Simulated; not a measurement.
For CsCl-type TiCo, rVV10 (plane waves, PAW) gives:

- lattice parameter a = 2.982 Å
- bulk modulus = 179 GPa
- formation enthalpy = -0.395 eV/atom

Problem. What does r²SCAN-D4 (plane waves, PAW) give for the same quantities?

Solution. 
- lattice constant a: 2.945 Å (falls by 1.2 %)
- bulk modulus: 196 GPa (goes up by 9.5 %)
- formation enthalpy: -0.268 eV/atom (moves by +0.127 eV/atom)

For comparison: lattice constant a 2.995 Å (measured, room temperature, not corrected to a static lattice; as tabulated in Yamada et al. (2019), arXiv:1910.09660); bulk modulus 154 GPa (measured, room temperature, not corrected to a static lattice; as tabulated in Yamada et al. (2019), arXiv:1910.09660); formation enthalpy -0.428 ± 0.009 eV/atom (measured, 298 K, copied from a table, unchecked, not corrected to a static lattice; as tabulated in Wang et al. (2021), doi:10.1038/s41598-021-94550-5).

Changes are worked out from the printed values.

Unless a cell is named, each level is at its own relaxed cell (rVV10 13.26, r²SCAN-D4 12.77 Å³/atom).

The crystal itself was run without spin with rVV10, r²SCAN-D4; a magnetic state was not tried in these runs.

The program's density-functional and Hartree–Fock values are scalar-relativistic unless marked +SOC, with PAW data made under PBE.

The program is a code for electronic structure.
